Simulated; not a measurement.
Step by step: formation energy of Ta2GeN (P6₃/mmc) from the elements

This concerns the formation energy of Ta2GeN (P6₃/mmc) from the elements. Reaction: Ge (diamond) + 2 Ta (bcc) + 1/2 N2 (gas) → Ta2GeN (P6₃/mmc). The sign is products less reactants. The value is per atom of the solid.

Ta2GeN (P6₃/mmc), 8 atoms in the cell; this is a structure built by hand that this text hasn't matched to a measured one. Conventional cell: a = 3.265 Å, b = 3.265 Å, c = 12.254 Å, α = 90.00°, β = 90.00°, γ = 120.00°.

Method: PAW, neutral cells at 0 K with nuclei at rest, on structures from PBE. The program runs with its default PAW set. Other levels take these structures. The lattices are those relaxed with PBE, so at other levels the solids can be strained, which adds to the spread. A dispersion term (D3(BJ), or D4 for r2SCAN) was computed beside these levels and is taken off wherever the name lacks it. The runs are scalar-relativistic, without spin-orbit coupling.

Total energies of the cells in eV, at zero smearing width. They compare only within one column; the weights balance every element.

```csv
cell,atoms,weight,PBE,RPBE
Ta2GeN (P6₃/mmc),8,+1,-49091.13378,-49155.40060
Ge (diamond),2,−1,-8589.96473,-8601.41888
Ta (bcc),1,−4,-9932.25093,-9944.80119
N2 (gas),2,−1,-768.02626,-771.50821
```

PBE: (-49091.13378) − (-8589.96473) − 4 × (-9932.25093) − (-768.02626) = -4.139 eV; dividing by 8 atoms gives -0.52 eV/atom.

RPBE: (-49155.40060) − (-8601.41888) − 4 × (-9944.80119) − (-771.50821) = -3.269 eV; dividing by 8 atoms gives -0.41 eV/atom.

What follows from the PBE value: A formula unit of Ta2GeN has 4 atoms, so it forms with -0.5174 × 4 = -2.070 eV, or -199.7 kJ/mol at 96.485 kJ/mol per eV.
